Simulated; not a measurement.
Functionals compared on OH on the 1x1 (100) surface of rock-salt MgO (cut with top plane Mg + O), one in a 2x2 cell, started at the site 'top O', in the program (plane waves, PAW). The structure was relaxed with PBE; the other rows are single points on it, each with its references at the same level. Cutoff 420 eV (500 eV for r2SCAN). The points keep PBE's geometry, so the relaxation of a polaron and the settling of charge on one site are left out. All four functionals used the same mesh.

Set-up: 34 atoms, 6.4 Å thick at the start under the adsorbate (thin: gaps and levels are the slab's own); mesh 3x3x1; 0.01 eV smearing; dipole correction on; 16 atoms held, the rest relaxed; start symmetry kept, larger cells not searched; spin-polarised, ending with about 1.0 μB a cell; orders that need a larger cell were not tried, no spin-orbit, no U, no dispersion correction. These notes are the PBE run's. RPBE: The program's check for a lower electronic state was not made. r2SCAN: The program's check for a lower electronic state was not made. HSE06: The program's check for a lower electronic state was not made. Adsorption energies are against H2O(g) − ½ H2(g). A negative adsorption energy means that the adsorbate is more stable on the surface than in its reference.

```json
[
 {"functional": "PBE", "adsorption energy (eV)": "1.95", "magnetic moment of the cell (μB)": "1.00"},
 {"functional": "RPBE", "adsorption energy (eV)": "2.01", "magnetic moment of the cell (μB)": "1.00"},
 {"functional": "r2SCAN", "adsorption energy (eV)": "1.84", "magnetic moment of the cell (μB)": "1.00"},
 {"functional": "HSE06", "adsorption energy (eV)": "___", "magnetic moment of the cell (μB)": "1.00"}
]
```

**Question.** Fill in the missing entries.

**Answer.** 
- HSE06, adsorption energy (eV): 2.19

The program is a first-principles code.
